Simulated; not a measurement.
Consider a (110) superlattice of 7 layers of MgSe and 7 of CdS (both in the zinc blende type), in-plane lattice that of CdS; the cell holds Mg7Se7Cd7S7 (MgSe and CdS held in this type, which need not be the stable form). Offsets are the edge of CdS less that of MgSe.

Levels used, each named beside its values: PBE (plane waves to 420 eV, PAW); HSE06 (plane waves to 420 eV, PAW). Geometries and values that name no level are of the first. Scalar-relativistic, without spin–orbit coupling; PBE gaps are too small against experiment. Its k-point mesh 6×4×1, Fermi–Dirac width 0.01 eV. HSE06 ran on meshes of its own (5×4×5); its edges and gaps are taken over the mesh and over extra points off it, mostly where PBE has its edges.

Q: Predict its period, gap and band alignment.

A: 
- period: 29.64 Å
- in-plane lattice vector: 4.190 Å
- strain of bulk MgSe held on this lattice, in plane and along the normal: -1.16 %, then +1.07 %
- PBE gap of the superlattice over the mesh and listed points off it: 1.43 eV
- valence offset, CdS less MgSe (PBE): +0.25 eV
- valence offset, CdS less MgSe (HSE06 edges on the PBE line-up): +0.26 eV
- conduction offset, CdS less MgSe (HSE06 edges on the PBE line-up): -1.20 eV
- alignment (HSE06 edges on the PBE line-up): type I (straddling)
